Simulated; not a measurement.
Consider a periodic stack without vacuum, ceria (0 0 1) on cubic SrTiO3 (0 0 1) (film strained to the substrate, started from cuts of the bulks and a machine-learned relaxation; slabs Sr3Ti4O11 and Ce5O12, which can lie off the formulas): substrate slab Sr3Ti4O11, film Ce5O12, surface cells [[0, 1], [-1, 0]] and [[1, 0], [1, 1]], film strained by +1.9 and +1.9 %, outermost planes OTi/OTi and O/O as cut, which need not be the usual terminations and can put a slab off its formula. Its start:

```
CELL_PARAMETERS angstrom
      3.93679     0.00000    -0.05609
      0.00000     3.93679    -0.01797
     -0.09367    -0.79153    29.15750
ATOMIC_POSITIONS crystal
  Sr 0.88308 0.02829 0.10107
  Ti 0.36818 0.51848 0.02986
  O  0.86879 0.50604 0.03855
  O  0.37134 0.00445 0.04030
  O  0.38311 0.52448 0.10324
  Sr 0.90738 0.06071 0.23754
  Ti 0.39563 0.54323 0.16972
  O  0.89593 0.54351 0.17026
  O  0.39754 0.04317 0.17035
  O  0.40687 0.56035 0.23788
  Sr 0.92443 0.09412 0.37298
  Ti 0.41661 0.57820 0.30542
  O  0.91660 0.57871 0.30511
  O  0.41669 0.07813 0.30510
  O  0.42625 0.59615 0.37242
  Ti 0.41528 0.60159 0.44611
  O  0.93969 0.62228 0.43244
  O  0.43913 0.11535 0.43264
  Ce 0.25208 0.81074 0.64085
  Ce 0.73744 0.29647 0.54832
  Ce 0.28638 0.86230 0.82791
  Ce 0.75836 0.33693 0.73420
  Ce 0.82361 0.40465 0.92142
  O  0.75827 0.79362 0.59461
  O  0.25569 0.29025 0.59515
  O  0.24113 0.38118 0.50493
  O  0.64041 0.78221 0.50483
  O  0.76821 0.84774 0.77716
  O  0.26791 0.34882 0.78008
  O  0.24923 0.32505 0.68758
  O  0.74964 0.82506 0.68599
  O  0.85217 0.92780 0.95420
  O  0.34402 0.46056 0.96738
  O  0.30217 0.37541 0.87298
  O  0.79608 0.87337 0.86775
```

The start was prepared with a machine-learned potential, and the result is one local minimum, with the in-plane cell held and forces under 0.04 eV/Å; the film can end far from its bulk form.

Calculation: PBE (plane waves to 420 eV, PAW). Scalar-relativistic, without spin–orbit coupling; the runs are not spin-polarised; PBE gaps are too small against experiment; cerium has no Hubbard term. Its k-point mesh 6×6×1, Fermi–Dirac width 0.05 eV.

Problem. Predict the relaxed interface.

Solution. 
```
Property                                                                                    Value
--------------------------------------------------------------------------------  ---------------
interface area                                                                            15.5 Å²
period                                                                                    29.45 Å
heights between the nearest atoms of the two slabs at the two interfaces          1.22 and 1.80 Å
Ce–Ti contacts across the interfaces within 1.22 times the sum of covalent radii   5, mean 3.89 Å
O–Ti contacts across the interfaces within 1.22 times the sum of covalent radii    3, mean 1.95 Å
O–O contacts across the interfaces within 1.22 times the sum of covalent radii     1, mean 1.46 Å
```
